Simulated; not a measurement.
Start of a relaxation of (CaO)6/(CdO)6 rock salt (001) superlattice on CdO -2.0%:

```
CELL_PARAMETERS angstrom
      3.30371     0.00000     0.00000
      0.00000     3.30371     0.00000
      0.00000     0.00000    29.31488
ATOMIC_POSITIONS crystal
  Ca 0.00000 0.00000 0.00000
  O  0.50000 0.50000 0.00000
  Ca 0.50000 0.50000 0.08420
  O  0.00000 0.00000 0.08420
  Ca 0.00000 0.00000 0.16840
  O  0.50000 0.50000 0.16840
  Ca 0.50000 0.50000 0.25260
  O  0.00000 0.00000 0.25260
  Ca 0.00000 0.00000 0.33680
  O  0.50000 0.50000 0.33680
  Ca 0.50000 0.50000 0.42101
  O  0.00000 0.00000 0.42101
  Cd 0.00000 0.00000 0.50434
  O  0.50000 0.50000 0.50434
  Cd 0.50000 0.50000 0.58680
  O  0.00000 0.00000 0.58680
  Cd 0.00000 0.00000 0.66927
  O  0.50000 0.50000 0.66927
  Cd 0.50000 0.50000 0.75174
  O  0.00000 0.00000 0.75174
  Cd 0.00000 0.00000 0.83420
  O  0.50000 0.50000 0.83420
  Cd 0.50000 0.50000 0.91667
  O  0.00000 0.00000 0.91667
```

The numbers are results of PBE (plane waves to 420 eV, PAW), not measurements. Spin–orbit coupling is left out. Its k-point mesh 9×9×1, Fermi–Dirac width 0.01 eV.

Held fixed: cell quantities a, b, angles; free forces relaxed under 0.02 eV/Å.

What does it relax into, and how much energy is released?

The energy falls by 0.028 eV, and the end has space group P4/nmm, which the start had and the run cannot lower.

```
CELL_PARAMETERS angstrom
      3.30371     0.00000     0.00000
      0.00000     3.30371     0.00000
      0.00000     0.00000    29.38990
ATOMIC_POSITIONS crystal
  Ca 0.00000 0.00000 0.00003
  O  0.50000 0.50000 0.00190
  Ca 0.50000 0.50000 0.08477
  O  0.00000 0.00000 0.08462
  Ca 0.00000 0.00000 0.16856
  O  0.50000 0.50000 0.16860
  Ca 0.50000 0.50000 0.25245
  O  0.00000 0.00000 0.25241
  Ca 0.00000 0.00000 0.33623
  O  0.50000 0.50000 0.33639
  Ca 0.50000 0.50000 0.42097
  O  0.00000 0.00000 0.41910
  Cd 0.00000 0.00000 0.50341
  O  0.50000 0.50000 0.50330
  Cd 0.50000 0.50000 0.58608
  O  0.00000 0.00000 0.58594
  Cd 0.00000 0.00000 0.66901
  O  0.50000 0.50000 0.66902
  Cd 0.50000 0.50000 0.75200
  O  0.00000 0.00000 0.75198
  Cd 0.00000 0.00000 0.83493
  O  0.50000 0.50000 0.83507
  Cd 0.50000 0.50000 0.91760
  O  0.00000 0.00000 0.91770
```
